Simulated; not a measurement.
The slab is Si(111) 1x1 surface, 6 top atoms, 3 bilayers, bottom bilayer H-capped and fixed, every top atom capped by H; cell 11.5 x 6.6 Å; about 7 Å thick over the host's atoms, 18 atoms held. Level of theory: PBE-D3(BJ) (plane waves to 420 eV, PAW). Sampling: 1x2x1 k points. The slab states were run without spin polarisation. Results hold for this slab, coverage and mesh. No zero-point or entropy terms are included. Each state was relaxed from one prepared geometry.

One F2 a cell is brought to Si(111):H. Relaxed result near the molecule:

```csv
atom,x (Å),y (Å),z (Å)
Si(18),5.852,1.044,8.664
H(30),3.900,-0.032,10.974
H(31),5.609,-3.509,11.010
Si(32),7.830,-0.965,10.917
Si(35),7.658,-2.224,8.935
H(46),9.161,-0.373,11.218
H(47),9.687,-3.498,10.998
F(u0),6.724,0.162,11.268
F(u1),7.572,-2.074,12.065
```

Question: What is the energy change on arrival against the free F2 and the slab before, and how much of it is dispersion?

Answer: -5.91 eV (negative: bound); the D3 term gives -0.20 eV of it. Bonds to the surface: Si(32)-F(u0) 1.62 Å, Si(32)-F(u1) 1.62 Å. The F-F bond and two of Si(32)'s back bonds have broken, which leaves two three-coordinate Si atoms with dangling bonds. A spin-polarised state, which wasn't tried, could lie lower and make the energy change more negative.
